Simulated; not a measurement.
The starting structures come from a database of crystals and need not be the phases stable at ambient conditions.

 Where the default PAW files enter, the runs use the earlier of the program's two default sets.

Evanescent states of CaWO$_{4}$ (I4_1/a, not sure to be the ambient phase, 12 atoms a cell, 13.1 Å³ an atom, -2 GPa at this level) along the normal of (110)

All values below come from r2SCAN (plane waves, PAW).

The gap is the functional's own, uncorrected, and κ follows it; spin-orbit coupling is left out. Mid-gap values are interpolated between the computed energies.

Energies count from the valence-band top; κ is the least over a 6×6 mesh across the current.

```tsv
E (eV)	κ (1/Å)	where
0.10	0.169	Γ
0.32	0.279	Γ
0.53	0.345	Γ
0.73	0.393	Γ
0.94	0.428	Γ
1.16	0.455	Γ
1.36	0.476	Γ
1.57	0.493	Γ
1.78	0.505	Γ
2.00	0.514	Γ
2.21	0.520	Γ
2.42	0.524	Γ
2.62	0.525	off Γ
2.83	0.517	off Γ
3.04	0.505	off Γ
3.25	0.491	off Γ
3.46	0.472	off Γ
3.67	0.449	off Γ
3.88	0.419	off Γ
4.09	0.380	off Γ
4.30	0.313	Γ
```

Q: How thick must the barrier be to attenuate the transmission by 10^4 when the electrodes' Fermi level lies at 1.78 eV, and what attenuation does that film give at 4.30 eV?

A: d = 4 ln 10 / (2 × 0.505) = 9.1 Å. At 4.30 eV it gives 4 × 0.313/0.505 = 2.5 decades.
